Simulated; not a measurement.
FeCo: magnetic orders

The parent structure is FeCo in the CsCl type structure (space group Pm-3m, No. 221; a = 2.845 Å; ferromagnetic).

Each order is relaxed in cell and atoms; arrows give the starting signs on the magnetic atoms.

Method: PBE (PAW; 420 eV plane waves; without spin-orbit coupling).

| case | volume per atom | magnetic state |
|---|---|---|
| base | 11.51 Å³ | ferromagnetic |
| ↑↑↑↓ start, q = (0, 0, 1/2), 4 atoms | 11.51 Å³ | ferromagnetic |
| ↑↓↑↓ start, q = (1/2, 1/2, 1/2), 4 atoms | 11.18 Å³ | antiferromagnetic (moments cancel) |
| non-magnetic | 10.53 Å³ | – |
| ↑↓ start, q = (0, 0, 0), 2 atoms | 11.51 Å³ | ferromagnetic |

The magnetic state is the one reached from the starting moments; the real material's order can differ, and small cells can't hold many antiferromagnetic ones. Whether these cells are dynamically stable was not tested. The ↑↑↑↓ start, q = (0, 0, 1/2), 4 atoms and the ↑↓ start, q = (0, 0, 0), 2 atoms did not keep their antiparallel moments: both turned into the ferromagnetic state of the base. In the ↑↓↑↓ start, q = (1/2, 1/2, 1/2), 4 atoms, the Co moments died away and only the Fe moments remain, antiparallel to each other. Spin-polarised in the final run: ↑↑↑↓ start, q = (0, 0, 1/2), 4 atoms, base, ↑↓↑↓ start, q = (1/2, 1/2, 1/2), 4 atoms and ↑↓ start, q = (0, 0, 0), 2 atoms; the other runs are not.
